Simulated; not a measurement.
The program is run on NiF₄ (I4/mcm, 10 atoms in the cell), and the run fails. The aim is a self-consistent single point with DFT, PBEsol, plane waves, default PAW files made with PBE.

Cell that was meant: a = 6.3611 Å, b = 6.3611 Å, c = 6.3611 Å, α = 129.01°, β = 129.01°, γ = 75.00°.

Part of the input:

```yaml
# NiF4
crystal:
  lattice:
    - [-1.44903800, 1.44903800, 2.67052200]
    - [1.44903800, -1.44903800, 2.67052200]
    - [1.44903800, 1.44903800, -2.67052200]
  atoms:
    - { symbol: Ni, position: [0.50000000, 0.00000000, 0.50000000], spin: 2.0 }
    - { symbol: Ni, position: [0.00000000, 0.50000000, 0.50000000], spin: 2.0 }
```

Output, abridged:

```
SCF iter   1: F=—  HF=-17196.003540 eV  |F-HF|=—  |Δ(HF+E_count)|=         —  Δρ=7.10e-1 (↑4.26e-1 ↓7.10e-1)  dr2=7.97e1  dr2_m=1.67e1  M=-0.050 μB ∫|m|=0.154 μB  β_m=0.30  ethr=3.10e-3  ⟨swp⟩=12.7  Hψ=9818  notcnv=0  defer=24
Mixer restart at iter 1: flushing history
all-band conjugate gradients solve this SCF's bands
preconditioner: auto → Kerker (q_TF=auto, 3.452 Å⁻¹)
   [... lines left out ...]
SCF iter  13: F=—  HF=-17459.267237 eV  |F-HF|=—  |Δ(HF+E_count)|=   1.02e-6  Δρ=1.97e-6 (↑1.97e-6 ↓1.96e-6)  dr2=1.51e-9  dr2_m=7.17e-12  M=0.000 μB ∫|m|=0.000 μB  β_m=1.00  ethr=8.58e-11  ⟨swp⟩=5.9  Hψ=4963  notcnv=0  defer=110
SCF iter  14: F=-17459.267237 eV  HF=-17459.267237 eV  |F-HF|=9.82e-11  |Δ(HF+E_count)|=   5.16e-9  Δρ=8.66e-7 (↑8.66e-7 ↓8.33e-7)  dr2=2.12e-10  dr2_m=2.98e-13  M=0.000 μB ∫|m|=0.000 μB  ethr=1.64e-12  ⟨swp⟩=25.9  Hψ=18724  notcnv=0
Error: refused after 14 iterations: one_centre_occupation = 3.93e0 (threshold 2.00e0); read on the Ni atom at site 0 (counted from 0), in its partial waves of l = 1. The loop had accepted its state. The figure is how many electrons the atom's PAW partial-wave expansion lays in one spin orbital inside its sphere. Of a state that the partial waves describe, at an atom whose sphere does not reach far into another's, it is at most what a level can hold: about one, and more with the corrected tetrahedra; the threshold leaves room over one. Most likely the run has filled a ghost state, a level that the dataset's projectors bind and the atom lacks (a dataset that is sound under one [...]
```

### Question
Find the mistake and give the fix.

### Answer
The fault is this: lattice multiplied by the bohr radius once too often. 1 bohr is 0.529 Å, so a mix-up scales every length by 1.89 or 0.529 and the volume by 6.75 or 0.148. To fix it, give the lengths in the unit that the key or card expects. The run ended without a result after 14 iterations.

The sound input it was made from differs as follows (other fixes are possible):
```diff
-    - [-1.44903800, 1.44903800, 2.67052200]
-    - [1.44903800, -1.44903800, 2.67052200]
-    - [1.44903800, 1.44903800, -2.67052200]
+    - [-2.73828500, 2.73828500, 5.04655500]
+    - [2.73828500, -2.73828500, 5.04655500]
+    - [2.73828500, 2.73828500, -5.04655500]
```

With that input, the run converged in 14 iterations: free energy E − TS (on the zero of these files) -18002.3291 eV; Fermi level (on the code's own zero) -0.53 eV; pressure -4.84 GPa; largest force (vector length) 0.958 eV/Å; size of the cell's spin moment 4.00 μB (DFT, PBEsol, plane waves, default PAW files made with PBE).

On the sound input: the starting cell comes from a database of computed structures (which also holds hypothetical and non-ambient phases and stackings), without a prior relaxation at this level. The magnetic order is the one reached from the typed start; others were not searched systematically. With a pressure of about -5 GPa the cell is away from its equilibrium volume at this level. The program's pressure includes its estimate of the finite-basis (Pulay) stress. Without the estimate this run gives -5.59 GPa.
